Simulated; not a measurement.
Levels about the gap of amorphous Ga₂₄O₃₅F₂ (61 atoms in a cell of 761 Å³, 4.96 g/cm³; zone centre alone, so wide bands show as single levels with stretches between that a denser mesh fills), at the geometry that PBE relaxed, where it gives -0.6 GPa on a denser mesh. The participation number counts the atoms over which a state spreads; weights are charges in smoothed Voronoi cells. The levels come from a single point, so bond lengths are those of that geometry. Method of the levels: PBE, scalar-relativistic without spin-orbit coupling. Sampling: the zone centre alone; Fermi-Dirac width 0.02 eV; no spin polarisation. At PBE the levels at the filled edge of the gap are localised (band-tail or defect states), and the nearest spread-out levels lie 2.1 eV apart at the zone centre.

A CHGNet melt-quench gave the starting glass, which DFT then relaxed. O and F atoms were pushed apart under 1.9 Å during the dynamics, to hinder bonds among them. The hot cell started wider than the set density and was brought back towards it in steps. It is the lowest in DFT energy of 2 quenches. It is a model cell: composition and starting density were chosen by hand, and all elements were melted together. No dispersion term was used. Its density started from a set value of 4.96 and ended at 4.96 g/cm³. The simulated quench (nominally 220 K/ps over its main leg) is rapid and tends to freeze in more defects than a deposited or slowly cooled glass has. One small periodic cell is one sample of the glass; other quenches scatter about these values. The volume was held where the preparation left it, at a PBE pressure of -0.6 GPa (tension). Stress components on the final sampling reach 2.4 GPa.

```tsv
E - E(highest filled), eV	filling	participation number	largest on	weight O	weight Ga	weight F
-0.41	filled	7.6	O, 3 neighbours	0.95	0.05	0.00
-0.38	filled	4.9	O, 2 neighbours	0.94	0.05	0.00
-0.36	filled	6.4	O, 3 neighbours	0.95	0.05	0.01
-0.27	filled	4.8	O, 2 neighbours	0.93	0.06	0.00
-0.24	filled	4.4	O, 2 neighbours	0.92	0.06	0.02
-0.09	filled	3.0	O, 2 neighbours	0.94	0.05	0.01
0.00	filled	2.3	O, 2 neighbours	0.95	0.05	0.00
1.48	empty	56.2	Ga, 4 neighbours	0.50	0.47	0.02
3.89	empty	22.0	Ga, 4 neighbours	0.53	0.45	0.01
4.19	empty	38.3	Ga, 4 neighbours	0.54	0.44	0.02
4.34	empty	32.6	Ga, 4 neighbours	0.56	0.43	0.01
4.52	empty	34.5	Ga, 5 neighbours	0.54	0.43	0.03
4.62	empty	37.9	Ga, 4 neighbours	0.53	0.44	0.02
4.68	empty	34.6	Ga, 4 neighbours	0.54	0.42	0.03
```

Most localised among these is the filled level at +0.00 eV, on a O atom, which has 2 neighbours (Ga 1.82 Å, Ga 1.92 Å).
